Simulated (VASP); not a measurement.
**Zr: shear stress against shear**

Zr (hcp, P6_3/mmc, 23.355 Å³/atom and stress up to 0.27 GPa in the relaxed cell, c along z) under an engineering shear γ in the xy plane. PBE in VASP (plane waves, PAW), 480 eV, 18×18×10 Γ-centred mesh, Methfessel-Paxton smearing 0.10 eV; ions are relaxed, or left where forces stay under 0.02 eV/Å, within the symmetry of each cell. Stress is positive for a compressed cell.

Here s stands for strain and y for shear stress.

```csv
strain (%),shear stress (GPa)
0.00,0.00
0.50,-0.22
1.00,-0.40
1.50,-0.60
3.00,?
```

Problem. Fit y against s with a straight line, and predict the withheld value at s = 3.00.

Solution. Means: s 0.75000, y -0.305. About the means, the sum of products is -0.49500 and the sum of squares of s is 1.2500; the slope is their ratio. Least squares gives y = -0.008 - 0.3960·s. Residuals (row less fit): 0.008, -0.014, 0.004, 0.002; standard error 0.012 (degrees of freedom: 2). The slope gives the elastic constant C66 = about 40 GPa. At the withheld row, y = -0.008 - 0.3960 × 3.0 = -1.196 GPa. The calculation gives -1.22 GPa, 0.024 GPa below the prediction (2.0 % of the range of y in the table). The row lies outside the fitted rows, so this is an extrapolation. From the scatter of the fitted rows alone, a prediction at this place has a standard error of 0.027 GPa, so the miss is 0.9 times that.

In a metal these values are sensitive to mesh and smearing; energies are taken to zero smearing, stresses follow the free energy. The runs aren't spin-polarised. Rows are the converged runs of the series near zero and its far end; series whose fitted rows scatter by over a few per cent of the range, as at a crossing or softening among them, aren't shown in this form, nor equations of state whose B0' disagrees with the runs' pressures. Most that stay on the fit to the last digits aren't either.
